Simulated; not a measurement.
Take Te (space group P3_121, No. 152; made of chains) as the base.

```
Te
1.0
    4.52090     0.00000     0.00000
   -2.26045     3.91521     0.00000
    0.00000     0.00000     5.95427
Te
3
Direct
  0.26811   0.00000   0.33333
  0.00000   0.26811   0.66667
  0.73189   0.73189   0.00000
```

Cartesian axes are those of the cell as printed.

Level of theory: PBE, PAW, 420 eV (no spin-orbit coupling).

It is then changed as follows: uniaxial stress, 0.5 GPa compression along x, with the cell and atoms free to relax against it.

Q: What does the calculation give for the strain response after the change?

A: The strain response (xx, yy, zz) is (−2.42, +0.56, +0.61) %.

Q: Predict the new energy relative to the base.

A: The energy grows by 1.3 meV/atom.

Beyond what the load breaks, stability against distortions was not tested. No dispersion term is included, though the crystal is made of layers, chains or molecules, so its spacings can come out too wide.
